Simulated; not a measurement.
Input:

End structure of the (101) (indexed on the two-atom tetragonal cell) surface of TiAl in its 1x1 cell (cut with top plane Al + Ti, bottom plane Al + Ti):

```xyz
8
Lattice="2.8255 0.0000 0.0000 0.0000 4.9523 0.0000 0.0000 0.0000 26.0000" Properties=species:S:1:pos:R:3 pbc="T T T"
Al     0.0000     3.2727     9.4538
Ti     1.4127     0.8065     9.5916
Al     0.0000     1.7228    11.8277
Ti     1.4127     4.1996    11.8549
Al     0.0000     0.1215    14.1723
Ti     1.4127     2.5970    14.1451
Al     0.0000     3.5239    16.5462
Ti     1.4127     1.0378    16.4084
```

Slab: 8 atoms, Al4Ti4, 7.0 Å thick at the start (thin: gaps and levels are the slab's own); k 10x6x1, smearing 0.1 eV, dipole-corrected; all atoms relaxed; symmetry of the start imposed; no spin, no spin-orbit, no U.

Task: What is the computed work function of the top face (unnamed code with PBE)?

Result: 4.30 eV
